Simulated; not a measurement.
Adsorption energy and surface dipole of H on the 1x1 (111) surface of rock-salt TiN (cut with top plane N), one in a 2x1 cell, started at the site 'hollow Ti', worked from the runs' numbers; total energies count from the potentials' own zero.

Host crystal: rock-salt TiN, a metal or without a clear band gap (PBE).

Calculation: PBE (plane waves to 420 eV, PAW).

Set-up: 15 atoms, 6.9 Å thick at the start under the adsorbate (thin: gaps and levels are the slab's own); mesh 5x10x1; 0.1 eV smearing; dipole correction on; 6 atoms held, the rest relaxed; no symmetry held; no spin, no spin-orbit, no U, no dispersion correction. At the end it is bonded to N. In PBE it is, or lies within 0.03 eV of, the lowest of the starts that converged.

```tsv
quantity	value
slab with the adsorbate	-18104.528 eV
clean slab, same cell and mesh	-18087.748 eV
reference, ½ H2(g)	-15.872 eV
area of the cell	15.62 Å²
change of the step from the bottom to the top vacuum level	-2.601 eV
```

**Question.** What is the adsorption energy against this reference?

**Answer.** E(slab + adsorbate) − E(slab) − E(reference) = -0.91 eV, so in this state the adsorbate is more stable than in the reference, at a coverage of 6.40 a nm².

**Question.** What dipole does adsorption add to the slab along the outward normal (Helmholtz relation, ε₀ = 0.005526 e/(V·Å))?

**Answer.** p = −ε₀·A·ΔV = 0.224 e·Å = 1.08 D; its positive end points to the vacuum, which lowers the vacuum level.
